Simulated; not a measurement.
We consider CsCl-type CoGa, described by PBE (PAW).

Numerical settings: plane-wave cutoff 520 eV, 22×22×22 k mesh, Fermi–Dirac smearing of width 0.035 eV (set automatically), no spin polarisation, scalar-relativistic PAW data made under PBE.

Computed at the level's own relaxed cell.

Elastic tensor (GPa, Voigt notation, ions relaxed):

```
  218.9   155.7   155.7     0.0     0.0     0.0
  155.7   218.9   155.7     0.0     0.0     0.0
  155.7   155.7   218.9     0.0     0.0     0.0
    0.0     0.0     0.0   105.7     0.0     0.0
    0.0     0.0     0.0     0.0   105.7     0.0
    0.0     0.0     0.0     0.0     0.0   105.7
```

Worked from these constants: the tetragonal shear constant is C′ = (C11 − C12)/2 = 31.6 GPa against C44 = 105.7 GPa, so the tetragonal shear is the softer. The Zener ratio C44/C′ is 3.34 (1 for an isotropic solid), and the Cauchy pressure C12 − C44 is 50.0 GPa. With C11 + 2C12 = 530.3 GPa all three Born conditions hold; they don't test modes at the zone boundary.

The computed numbers hold no vibrational or temperature effects.

The program is a quantum-chemistry and plane-wave code.
